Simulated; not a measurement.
**Response to strain in TiC**

Start from TiC in the rock salt structure (space group Fm-3m, No. 225; relaxed with 0.1 eV smearing).

```yaml
crystal:
  lattice:
    - [0.00000, 2.16652, 2.16652]
    - [2.16652, 0.00000, 2.16652]
    - [2.16652, 2.16652, 0.00000]
  atoms:
    - { symbol: C, position: [0.00000, 0.00000, 0.00000] }
    - { symbol: Ti, position: [0.50000, 0.50000, 0.50000] }
```

Cartesian axes are those of the cell as printed.

Strains are applied to the cell and any free atomic positions relax; under biaxial strain the out-of-plane vector relaxes too; under stress the whole cell relaxes.

All numbers come from PBE (plane waves to 420 eV, PAW, no spin-orbit coupling).

Notes on the quantities. energy relative to the base: free energy F; pressure: mean of the normal stresses, compression positive.

```csv
variant,space group,energy relative to the base,pressure,shortest interatomic distance
base,Fm-3m (No. 225),0 meV/atom,0.0 GPa,4.094 bohr
"biaxial strain +4.00 %, plane normal [001], relaxed out of plane",I4/mmm (No. 139),+51 meV/atom,-12.2 GPa,4.024 bohr
"biaxial strain +4.44 %, plane normal [111], relaxed out of plane",R-3m (No. 166),+61 meV/atom,-13.4 GPa,4.182 bohr
isotropic strain −0.80 %,Fm-3m (No. 225),[?],6.3 GPa,4.061 bohr
uniaxial strain ε_xx = −4.88 %,I4/mmm (No. 139),+46 meV/atom,[?],3.894 bohr
uniaxial strain ε_xx = +0.97 %,I4/mmm (No. 139),+1.5 meV/atom,-2.3 GPa,4.094 bohr
uniaxial strain ε_yy = +4.69 %,I4/mmm (No. 139),+30 meV/atom,-9.6 GPa,4.094 bohr
uniaxial strain ε_zz = −2.78 %,I4/mmm (No. 139),+14 meV/atom,7.9 GPa,3.980 bohr
"uniaxial stress, 8 GPa tension along x",I4/mmm (No. 139),+5.0 meV/atom,–,4.080 bohr
```

Question: What belongs in the blanks?

Answer: 
- isotropic strain −0.80 %, energy relative to the base: +4.7 meV/atom
- uniaxial strain ε_xx = −4.88 %, pressure: 15.2 GPa

Beyond what the load breaks, stability against distortions was not tested. The final runs are not spin-polarised.

The program is a quantum-chemistry and plane-wave code.
